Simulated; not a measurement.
Where the default PAW files enter, the runs use the earlier of the program's two default sets.

Evanescent states of WSe₂ (P6_3/mmc, 6 atoms a cell, 19.8 Å³ an atom, 2 GPa at this level) along the normal of (111)

Level of theory: r2SCAN (plane waves, PAW).

The gap is the functional's own, uncorrected, and κ follows it; spin-orbit coupling is left out.

Energies count from the valence-band top; κ is the least over a 6×4 mesh across the current.

| E (eV) | κ (1/Å) | where |
|---|---|---|
| 0.04 | 0.079 | Γ |
| 0.10 | 0.137 | Γ |
| 0.17 | 0.172 | off Γ |
| 0.24 | 0.180 | off Γ |
| 0.32 | 0.185 | off Γ |
| 0.39 | 0.189 | off Γ |
| 0.46 | 0.192 | off Γ |
| 0.53 | 0.193 | off Γ |
| 0.59 | 0.193 | off Γ |
| 0.67 | 0.182 | off Γ |
| 0.73 | 0.164 | off Γ |
| 0.81 | 0.143 | off Γ |
| 0.88 | 0.117 | off Γ |
| 0.94 | 0.079 | off Γ |

Task: How thick must the barrier be to attenuate the transmission by 10^8 when the electrodes' Fermi level lies at 0.24 eV, and what attenuation does that film give at 0.46 eV?

Result: d = 8 ln 10 / (2 × 0.180) = 51.2 Å. At 0.46 eV it gives 8 × 0.192/0.180 = 8.5 decades.
